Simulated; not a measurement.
Start from Mo in the bcc (W type) structure (space group Im-3m, No. 229; a = 3.1607 Å). Axes: x, y, z lie along the cube axes.

All numbers come from PBE, no SOC.

For the base:

The pressure is 0.0 GPa. The shortest interatomic distance is 2.737 Å.

One thing is altered: tensile biaxial strain of 1.01 % in the plane normal to [110], as in epitaxy on a mismatched substrate; the out-of-plane cell vector and the atoms relax.

### Question
What happens to the pressure, shortest interatomic distance and energy relative to the base?

### Answer
The pressure (mean of the normal stresses, compression positive) goes from zero to -2.7 GPa; the shortest interatomic distance falls by 0.007 Å, from 2.737 Å to 2.730 Å; the energy increases by 4.1 meV/atom.

Without a gap, meshes like the base's 21×21×21 leave anisotropic stresses uncertain by several tenths of a GPa, and small strain energies with them. No phonon test of stability was made. All final runs are without spin polarisation.
